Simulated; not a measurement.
**Point defect Al on the Ni site (Al_Ni) in NiAl (Pm-3m)**

Computed with PBE, PAW (plane waves to 420 eV). Cell and caveats: 54-site cell; 4×4×4 shifted k-points; start: the Ni site; no Hubbard U; not converged in cell size; the relaxation kept the symmetry of the starting site.

Neighbours after relaxation, in Å: of the Al atom: Al 2.62, Al 2.62, Al 2.62, Al 2.62, Al 2.62, Al 2.62, Al 2.62, Al 2.62 (the shell may go on).

Formation energies E_f are those of the neutral cell. Chemical conditions: Al-rich (Δμ(Al) = -0.45 eV, Δμ(Ni) = -0.86 eV, bounded by Al3Ni2 (P-3m1); only phases computed here count, gases as isolated molecules at 0 K); Ni-rich (Δμ(Al) = -1.02 eV, Δμ(Ni) = -0.29 eV, bounded by Al3Ni5 (Cmmm); only phases computed here count, gases as isolated molecules at 0 K). Reference phases: Al: fcc Al, Ni: fcc Ni, ferromagnetic.

| charge | moment (μB) | point group | largest move off a lattice site (Å) | E_f, Al-rich (eV) | E_f, Ni-rich (eV) |
|---|---|---|---|---|---|
| 0 | not spin-polarised | Oh | 0.12 | 1.29 | 2.43 |

Point groups are those of the whole cell at tolerances of 0.03 and 0.1 Å ("near" where only the looser one holds); none is given for unsettled states.

All states together cost roughly 8 core-minutes.
